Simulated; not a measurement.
Consider BaS in the rock salt structure (space group Fm-3m, No. 225; a = 6.4288 Å). Axes: x, y, z lie along the cube axes.

Method: PBE, PAW, 420 eV (scalar-relativistic without spin-orbit coupling).

Perturbation: the cell is scaled by 1.0150 in all directions, atoms relaxed at fixed cell.

Predict the stress tensor and what it implies for the stiffness.

Stress of the strained cell less that of the base (GPa, compression positive):
```
  -1.69    0.00    0.00
   0.00   -1.69    0.00
   0.00    0.00   -1.69
```

Then B = −ΔP/(ΔV/V₀) with ΔV/V₀ = 0.0457 gives secant stiffness values (nonlinear terms included at this strain): B ≈ 37 GPa.

As a check, the harmonic strain energy −½ V₀ Δσ:ε is 7.9 meV/atom; the computed energy rise is 8.4 meV/atom.

Stability against distortions was not tested.
